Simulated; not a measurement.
Al (fcc), Σ11 (113) [1-10] symmetric tilt. One Cu atom replaces one Al atom in a bicrystal of 28 atoms (one solute to 27 Å² of one boundary, a high coverage); atoms relaxed, cell held. Energies count from the site farthest from both boundaries, which lies only 3.8 Å away; negative means that the solute is drawn to the site. The cell is neutral. k-points: Γ-centred 4×11×2 mesh; occupations: Fermi-Dirac, 0.10 eV; spin polarisation not allowed. Spin-orbit coupling is left out.

Sites tried, by distance from the nearest boundary plane (Å): 0.00, 0.00, 1.35, 1.35.

Question: Does Cu segregate by PBE, and with what energy at each site?

Answer: 0.00 Å: 0.15 eV; 0.00 Å: 0.15 eV; 1.35 Å: -0.03 eV; 1.35 Å: -0.03 eV. No site tried binds it by more than 0.05 eV.
